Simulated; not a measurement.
SnO2, response to strain

Take SnO$_{2}$ in the rutile structure (space group P4_2/mnm, No. 136; a = 4.828 Å, c = 3.238 Å) as the base. Axes: x, y, z lie along a, b, c of the conventional cell.

Strains are applied to the cell and any free atomic positions relax; under stress the whole cell relaxes.

Calculations: PBE, spin-orbit coupling left out.

Notes on the quantities. energy relative to the base: free energy F; band gap: an upper bound: an edge found on the path is not a true extremum; the base alone; pressure: mean of the normal stresses, compression positive.

```tsv
case	energy relative to the base	space group	volume per atom	band gap	pressure
base	0 meV/atom	P4_2/mnm (No. 136)	12.58 Å³	0.68 eV	0.0 GPa
isotropic strain +4.99 %	+126 meV/atom	P4_2/mnm (No. 136)	14.56 Å³	zero	-17.5 GPa
uniaxial strain ε_xx = +0.97 %	+0.8 meV/atom	Pnnm (No. 58)	12.70 Å³	0.60 eV	-1.49 GPa
uniaxial strain ε_yy = −0.26 %	+0.1 meV/atom	Pnnm (No. 58)	12.54 Å³	0.70 eV	0.42 GPa
uniaxial strain ε_yy = +3.60 %	+10 meV/atom	Pnnm (No. 58)	13.03 Å³	0.43 eV	-5.07 GPa
tensor shear ε_xy = +0.89 %	+2.2 meV/atom	Cmmm (No. 65)	12.58 Å³	0.68 eV	0.07 GPa
uniaxial stress, 5 GPa compression along z	…	P4_2/mnm (No. 136)	…	0.81 eV	–
```

**Question.** What belongs in the blanks?

**Answer.** 
- uniaxial stress, 5 GPa compression along z, energy relative to the base: +3.3 meV/atom
- uniaxial stress, 5 GPa compression along z, volume per atom: 12.52 Å³

Beyond what the load breaks, stability against distortions was not tested. The final runs are not spin-polarised. Gaps under 0.05 eV, about the width of the smearing, are given as zero. A zero or small gap of SnO2 under isotropic strain +4.99 % can be the functional's error rather than a property of the material.
